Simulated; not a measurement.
The starting structures come from a database of crystals and need not be the phases stable at ambient conditions.

Crystal: HgTe (P3_221, not sure to be the ambient phase, 6 atoms a cell, 30.3 Å³ an atom); both levels run on this one cell.

Complex bands along the normal of (001) by the program (plane waves, PAW, no spin-orbit coupling). r2SCAN gives a gap of 0.60 eV and a slowest mid-gap decay of 0.113 1/Å.

Q: What does PBE give on the same cell, and what does that do to the current through 2 nm?

A: Gap 0.42 eV, κ = 0.095 1/Å. The mid-gap transmission through 2 nm changes by exp(2 × 20 × (0.113 − 0.095)) = a factor of 2.1 against r2SCAN.

The program is an electronic-structure code.
